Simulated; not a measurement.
The reference is Ca in the fcc (Cu type) structure (space group Fm-3m, No. 225; a = 5.5265 Å; relaxed with 0.1 eV smearing). Axes: x, y, z lie along the cube axes.

All numbers come from PBE, PAW, 420 eV (no spin-orbit coupling).

Perturbation: the cell is scaled by 0.9850 in all directions, atoms relaxed at fixed cell.

Problem. Predict the stress tensor and what it implies for the stiffness.

Solution. Stress of the strained cell less that of the base (GPa, compression positive):
```
    0.9     0.0     0.0
    0.0     0.9     0.0
    0.0     0.0     0.9
```

Then B = −ΔP/(ΔV/V₀) with ΔV/V₀ = -0.0443 gives secant stiffness values (nonlinear terms included at this strain): B ≈ 19 GPa.

As a check, the harmonic strain energy −½ V₀ Δσ:ε is 5.0 meV/atom; the computed energy rise is 4.9 meV/atom.

Whether these cells are dynamically stable was not tested.
